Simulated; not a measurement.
## What strain tensor (xx, yy, zz, yz, xz, xy) = (−0.45, −0.77, +0.38, −0.07, +0.83, +0.24) % does to Cd

Consider Cd in the hcp (Mg type) structure (space group P6_3/mmc, No. 194; a = 3.029 Å, c = 5.759 Å; relaxed with 0.1 eV smearing). Axes: x lies along a and z along c of the hexagonal cell.

Now apply this change: the symmetric strain tensor [-0.0045 0.0024 0.0083; 0.0024 -0.0077 -0.0007; 0.0083 -0.0007 0.0038], atoms relaxed at fixed cell.

Computed with DFT with PBE, PAW potentials and a 420 eV plane-wave cutoff, no spin-orbit coupling. Settings: 22×22×10 k-points, 0.1 eV Fermi–Dirac smearing.

Volume per atom: 22.69 Å³ (base 22.89 Å³)
Space group: P-1 (No. 2) (base P6_3/mmc (No. 194))
Shortest interatomic distance: 3.002 Å (base 3.029 Å)
Energy relative to the base (free energy F): +0.8 meV/atom
Band gap: zero (base zero)
Stress (xx, yy, zz, yz, xz, xy; compression positive): (0.6, 0.7, 0.2, 0.0, -0.2, -0.1) GPa

Final structure:

```yaml
crystal:
  lattice:
    - [3.01580, 0.00727, 0.02514]
    - [-1.50160, 2.59973, -0.01441]
    - [0.04780, -0.00403, 5.78080]
  atoms:
    - { symbol: Cd, position: [0.33333, 0.66667, 0.75000] }
    - { symbol: Cd, position: [0.66667, 0.33333, 0.25000] }
```

Cost of the whole job for the changed cell (relaxation, final SCF and bands): around 4 core-minutes (rough).

Stability against distortions was not tested.
